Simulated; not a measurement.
Take ZnSe in the zinc blende structure (space group F-43m, No. 216; a = 5.733 Å) as the base.

Method: PBE, scalar-relativistic without spin-orbit coupling.

Carriers are added at fixed cell with a uniform background; the Fermi–Dirac width is that of 300 K.

One change was made to it. Results:

| quantity | base | after |
|---|---|---|
| gap between the host's bands | 1.15 eV | 1.21 eV |
| Fermi level relative to the doped band's edge (positive inside the band; to 0.05 eV) | – | +0.25 eV |
| gap character | direct at Γ | direct at Γ |

Q: Which of these changes matches the shifts?
A) electrons 5.0×10^21 cm⁻³
B) electrons 2.0×10^21 cm⁻³
C) holes 2.0×10^21 cm⁻³
D) electrons 1.0×10^21 cm⁻³
E) holes 1.0×10^22 cm⁻³

A: C, holes 2.0×10^21 cm⁻³. For comparison, the Fermi level from band edge in the other runs: holes 1.0×10^22 cm⁻³ gives +0.65 eV; electrons 2.0×10^21 cm⁻³ gives +1.55 eV; electrons 5.0×10^21 cm⁻³ gives +1.85 eV; electrons 1.0×10^21 cm⁻³ gives +1.35 eV.

Charged cell with a jellium background: band edges are those of the host's band count, energies are not comparable with the neutral cell, and many-body gap narrowing is missing. Relaxations started from symmetric cells, and stability against distortions was not tested.
